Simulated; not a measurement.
N on the 1x1 (10-10) surface of wurtzite AlN (cut with top plane Al + N), one in a 2x1 cell, started at the site 'hollow Al'

Calculation: r2SCAN, at the PBE geometry (plane waves to 500 eV, PAW).

Slab: 33 atoms, 8.9 Å thick at the start under the adsorbate (thin: gaps and levels are the slab's own); k 3x4x1, smearing 0.01 eV, dipole-corrected; single point; no symmetry held, on the structure that PBE left; spin-polarised; orders that need a larger cell were not tried, no spin-orbit, no U, no dispersion correction. The program's check for a lower electronic state was not made. At the end it is bonded to Al + N. In PBE it is, or lies within 0.03 eV of, the lowest of the starts that converged; the order may differ at this level.

energy of the end state, in which the adsorbate paired with a surface N atom, against ½ N2(g) at the same level: 2.45 eV
change of the step from the bottom to the top vacuum level, against the clean slab: 1.09 eV
height of the binding atom over the mean of the host atoms within 0.3 Å of the top one: 1.061 Å
magnetic moment of the cell: 1.00 μB
note: the adsorbate left its starting site by 0.8 Å
cost: about 4 core-minutes (a rough figure)

A negative adsorption energy means that the adsorbate is more stable on the surface than in its reference.
